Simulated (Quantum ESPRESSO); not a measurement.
**Short convergence ladders for Fe (Im-3m, 1 atom in the cell)**

```
CELL_PARAMETERS angstrom
      1.43070     1.43070     1.43070
     -1.43070     1.43070     1.43070
     -1.43070    -1.43070     1.43070
ATOMIC_POSITIONS crystal
  Fe 0.00000 0.00000 0.00000
```
Moments meant for the start (each program seeds them in its own way; μB, in the order of the atoms Fe): 2.5.

Base method: PBE, PseudoDojo standard norm-conserving (PBE) pseudopotentials (plane waves; Quantum ESPRESSO).

Base settings: ecutwfc = 90 Ry; occupations = smearing; smearing = gauss; degauss = 0.0073499 Ry; nspin = 2; potentials = {Fe: Fe.upf}; K_POINTS = automatic 10 10 10 0 0 0; conv_thr = 1e-10 Ry; mixing_beta = 0.2.

The count of work is k-points × plane waves × bands × iterations; it is no time. Core times come from one kind of shared machine, to one figure; runs under 30 s give none.

**The k-point mesh**

The second cell is the first with its lattice scaled by 0.98.

Only quantities that move along the ladder and can be compared are tabulated.

The first cell is ferromagnetic on every mesh, and its moment shifts with the mesh along with the energy and pressure.

```tsv
K_POINTS	free energy less the last step's (meV/atom)	energy of the compressed cell less the first (meV/atom)	pressure (GPa)	net moment (μB/atom)	count of work / last
automatic 3 3 3 0 0 0	-97.53	79.33	10.64	2.960	0.012
automatic 5 5 5 0 0 0	59.12	-5.10	-7.06	2.090	0.033
automatic 7 7 7 0 0 0	-13.84	9.09	-4.34	2.320	0.057
automatic 9 9 9 0 0 0	0.59	3.42	-1.44	2.410	0.11
automatic 10 10 10 0 0 0	0.81	-1.49	-5.68	2.210	0.13
automatic 12 12 12 0 0 0	-4.84	8.57	-3.80	2.320	0.22
automatic 21 21 21 0 0 0	0.00	6.33	-3.85	2.310	1.0
```

Coarsest K_POINTS that holds the net moment within 0.02 μB/atom of the last step, with all finer ones: automatic 12 12 12 0 0 0, at 0.22 of the last step's count of work; the step before is off by 0.10 μB/atom.

Coarsest K_POINTS that holds the pressure within 0.2 GPa of the last step, with all finer ones: automatic 12 12 12 0 0 0, at 0.22 of the last step's count of work; the step before is off by 1.8 GPa.

Coarsest K_POINTS that holds the energy of the compressed cell less the first within 2 meV/atom: not settled: the last two steps still differ by 2.2 meV/atom, over half the tolerance, so the ladder does not show it.

**The k-point mesh at a smearing width of 0.05 eV**

In this ladder: degauss = 0.0036749 Ry.

The second cell is the first with its lattice scaled by 0.98.

Only quantities that move along the ladder and can be compared are tabulated.

```tsv
K_POINTS	free energy less the last step's (meV/atom)	energy of the compressed cell less the first (meV/atom)	pressure (GPa)	net moment (μB/atom)	count of work / last	core time / last (rough)
automatic 6 6 6 0 0 0	-35.13	-0.41	-6.58	2.220	0.047	–
automatic 8 8 8 0 0 0	0.67	17.72	-1.28	2.420	0.12	–
automatic 12 12 12 0 0 0	-4.71	8.55	-3.87	2.320	0.25	0.2
automatic 18 18 18 0 0 0	-0.46	4.40	-4.17	2.290	0.84	0.6
automatic 21 21 21 0 0 0	0.00	6.05	-4.03	2.300	1.0	1
```

Coarsest K_POINTS that holds the free energy within 2 meV/atom of the last step, with all finer ones: automatic 18 18 18 0 0 0; the step before is off by 4.7 meV/atom.

Coarsest K_POINTS that holds the pressure within 0.5 GPa of the last step, with all finer ones: automatic 12 12 12 0 0 0, at 0.25 of the last step's count of work and about 0.2 of the last step's time; the step before is off by 2.7 GPa.

Coarsest K_POINTS that holds the net moment within 0.05 μB/atom of the last step, with all finer ones: automatic 12 12 12 0 0 0, at 0.25 of the last step's count of work and about 0.2 of the last step's time; the step before is off by 0.12 μB/atom.

**The number of bands**

The mesh stays at the base's, so the ladder's end is converged at best in this setting alone.

Only quantities that move along the ladder and can be compared are tabulated.

With 8 bands per spin, the 16 electrons fill every band of both spins, so no moment can form: that row is forced to be non-magnetic by the lack of empty bands.

```csv
nbnd,free energy less the last step's (meV/atom),pressure (GPa),net moment (μB/atom),count of work / last
8,846.87,-19.95,0.000,0.35
10,0.00,-5.66,2.210,0.38
12,0.00,-5.68,2.210,0.30
18,0.00,-5.67,2.210,0.42
40,0.00,-5.67,2.210,1.0
```

Coarsest nbnd that holds the free energy within 0.5 meV/atom of the last step, with all finer ones: 10, at 0.38 of the last step's count of work; the step before is off by 850 meV/atom.

Coarsest nbnd that holds the pressure within 0.5 GPa of the last step, with all finer ones: 10, at 0.38 of the last step's count of work; the step before is off by 14 GPa.

Coarsest nbnd that holds the net moment within 0.01 μB/atom of the last step, with all finer ones: 10, at 0.38 of the last step's count of work; the step before is off by 2.2 μB/atom.

On the base run: the starting cell has typed, rounded lattice constants, without a prior relaxation at this level. Its lattice was rescaled by up to half a per cent. With one magnetic atom in the cell only a parallel order is possible. In the base run, with a pressure of about -6 GPa the cell is away from its equilibrium volume at this level.
